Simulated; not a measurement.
Cs, response to strain

Start from Cs in the bcc (W type) structure (space group Im-3m, No. 229; a = 6.007 Å; relaxed with 0.1 eV smearing).

Strains are applied to the cell and any free atomic positions relax.

The values are results of PBEsol/PAW, no spin-orbit coupling, not measurements.

Notes on the quantities. energy relative to the base: free energy F.

```json
[
 {"variant": "base", "pressure": "0.0 GPa", "volume per atom": "108.39 Å³", "energy relative to the base": "0 meV/atom"},
 {"variant": "isotropic strain −3.00 %", "pressure": "0.2 GPa", "volume per atom": "98.92 Å³", "energy relative to the base": "…"},
 {"variant": "isotropic strain −2.50 %", "pressure": "0.2 GPa", "volume per atom": "100.46 Å³", "energy relative to the base": "+4.2 meV/atom"},
 {"variant": "isotropic strain −2.00 %", "pressure": "0.1 GPa", "volume per atom": "102.01 Å³", "energy relative to the base": "+2.7 meV/atom"},
 {"variant": "isotropic strain −1.50 %", "pressure": "0.1 GPa", "volume per atom": "103.58 Å³", "energy relative to the base": "+1.5 meV/atom"},
 {"variant": "isotropic strain −1.00 %", "pressure": "0.1 GPa", "volume per atom": "105.17 Å³", "energy relative to the base": "…"},
 {"variant": "isotropic strain −0.50 %", "pressure": "0.0 GPa", "volume per atom": "106.77 Å³", "energy relative to the base": "+0.2 meV/atom"},
 {"variant": "isotropic strain +1.50 %", "pressure": "-0.1 GPa", "volume per atom": "113.34 Å³", "energy relative to the base": "+1.3 meV/atom"},
 {"variant": "isotropic strain +2.00 %", "pressure": "-0.1 GPa", "volume per atom": "115.02 Å³", "energy relative to the base": "+2.3 meV/atom"},
 {"variant": "isotropic strain +2.50 %", "pressure": "-0.1 GPa", "volume per atom": "116.72 Å³", "energy relative to the base": "+3.6 meV/atom"}
]
```

Question: What belongs in the blanks?

Answer: 
- isotropic strain −3.00 %, energy relative to the base: +6.1 meV/atom
- isotropic strain −1.00 %, energy relative to the base: +0.7 meV/atom

Whether these cells are dynamically stable was not tested. The final runs are not spin-polarised.
